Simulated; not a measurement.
The starting structures come from a database of crystals and need not be the phases stable at ambient conditions.

By PBEsol, the system below comes out a metal.

A figure of merit of an interconnect metal is its ballistic conductance per area.

Consider the following.

```xyz
6
Lattice="3.1855 0.0000 0.0000 -1.5927 5.5856 0.0000 0.0000 0.0000 4.9837" Properties=species:S:1:pos:R:3 pbc="T T T"
P      0.0000     0.7748     1.9073
P      1.5927     4.8107     4.3992
P      1.5927     3.3462     0.9934
P      0.0000     2.2394     3.4853
W      0.0000     4.5408     2.4967
W      1.5927     1.0447     0.0048
```

Space group of this cell: Cmc2_1. The cell is taken as given; by PBEsol its mean pressure is -3.5 GPa.

The current flows along the normal of the first two printed cell vectors. No spin-orbit coupling; the value is a mean over 0.1 eV about the Fermi level.

Estimate the ballistic conductance per area that PBEsol returns for this system.

0.23 × 10¹⁵ S/m² for both spins.
